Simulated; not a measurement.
Base system: BN in the h-BN type structure (space group P6_3/mmc, No. 194; a = 2.5005 Å, c = 6.4117 Å; layered, stacked along the Cartesian z axis).

All numbers come from an electronic-structure code, PBEsol-D3(BJ), PAW, cutoff 420 eV, no SOC.

One change was made to it. Results:

| quantity | base | after |
|---|---|---|
| width of the top valence band | 3.30 eV | 4.16 eV |
| band gap | 4.08 eV | 3.49 eV |
| c/a ratio | 2.564 | 1.856 |
| gap character | indirect, k = (0.267, 1/3, 0) in the run's primitive reciprocal basis → M | indirect, K–Γ (48 % along) → L–M (38 % along) |

Task: Which change produced these results?
(A) pressure 30 GPa
(B) pressure −1 GPa
(C) pressure 18 GPa
(D) pressure 60 GPa
(E) pressure 9 GPa

Result: D, pressure 60 GPa. For comparison, the band gap in the other runs: pressure 9 GPa gives 3.87 eV; pressure −1 GPa gives 4.16 eV; pressure 18 GPa gives 3.80 eV; pressure 30 GPa gives 3.65 eV.

From pressure 18 GPa on, the axis ratios lie over 15 % from the base's, so the cell there is far from its starting form. Load acts through the strain it causes; cell and atoms are relaxed under it. Whether these cells are dynamically stable was not tested. No other phases were tried under pressure.
